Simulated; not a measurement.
free sheet of monolayer 1T PtSe2: Pt16Se32, 3 atomic planes, area 195 Å², cell height 15.6 Å with vacuum; both faces free, started from the relaxed sheet, in-plane cell fixed at 1.000 times the relaxed lattice. Method: PBE, large-core Se (plane waves, PAW). Mean temperature 302 K, 12.0 ps sampled after 5.3 ps of Langevin dynamics; k-points: Γ only; no spin polarisation or spin-orbit coupling.

A denser in-plane k-mesh moves the forces of one frame by 0.03 eV/Å rms. Bonds are counted up to Pt-Se 2.96 Å; heights count from the centre of mass. The rms motion in plane is given per direction (one of the two in-plane axes). The small periodic cell (4 × 4 unit cells) leaves out long-wavelength ripples, so a wider free sheet would move more along the normal.

```tsv
plane (from the bottom)	atoms	start height (Å)	mean height (Å)	spread of site heights (Å)	rms motion, normal (Å)	rms motion, in plane (Å)	in-plane shift from the start (Å)	coordination
1	Se16	-1.31	-1.32	0.00	0.08	0.07	0.00	3.0
2	Pt16	0.00	0.00	0.00	(withheld)	(withheld)	0.00	6.0
3	Se16	1.31	1.32	0.00	0.08	0.07	0.00	3.0
```

Problem. Complete the blanks.

Solution. 
- 2, rms motion, normal (Å): 0.08
- 2, rms motion, in plane (Å): 0.05
